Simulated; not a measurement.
## YN, response to strain

Consider YN in the rock salt structure (space group Fm-3m, No. 225; a = 4.8957 Å). Axes: x, y, z lie along the cube axes.

Strains are applied to the cell and any free atomic positions relax; under biaxial strain the out-of-plane vector relaxes too; under stress the whole cell relaxes.

Level of theory: DFT with r2SCAN, PAW potentials and a 500 eV plane-wave cutoff, without spin-orbit coupling.

Notes on the quantities. pressure: mean of the normal stresses, compression positive.

| case | pressure | shortest interatomic distance | space group | gap character |
|---|---|---|---|---|
| base | 0.00 GPa | 2.448 Å | Fm-3m (No. 225) | indirect, Γ → X |
| biaxial strain +2.24 %, plane normal [001], relaxed out of plane | -4.88 GPa | 2.421 Å | I4/mmm (No. 139) | indirect, Γ → M |
| isotropic strain −2.24 % | ? | 2.393 Å | Fm-3m (No. 225) | indirect, Γ → X |
| isotropic strain −0.54 % | 2.85 GPa | 2.435 Å | Fm-3m (No. 225) | indirect, Γ → X |
| uniaxial strain ε_xx = +1.57 % | ? | 2.448 Å | I4/mmm (No. 139) | indirect, Γ → X |
| uniaxial strain ε_xx = +2.13 % | ? | 2.448 Å | I4/mmm (No. 139) | indirect, Γ → X |
| uniaxial strain ε_yy = +2.49 % | -3.76 GPa | 2.448 Å | I4/mmm (No. 139) | indirect, Γ → X |
| uniaxial strain ε_zz = +4.80 % | -6.51 GPa | 2.448 Å | I4/mmm (No. 139) | indirect, Γ → X |
| uniaxial stress, 0.5 GPa tension along x | – | 2.447 Å | I4/mmm (No. 139) | indirect, Γ → X |
| uniaxial stress, 8 GPa tension along x | – | 2.433 Å | I4/mmm (No. 139) | indirect, Γ → X |

Problem. What belongs in the blanks?

Solution. 
- isotropic strain −2.24 %, pressure: 13.28 GPa
- uniaxial strain ε_xx = +1.57 %, pressure: -2.47 GPa
- uniaxial strain ε_xx = +2.13 %, pressure: -3.27 GPa

Beyond what the load breaks, stability against distortions was not tested. k-point labels follow each cell's own Brillouin zone.
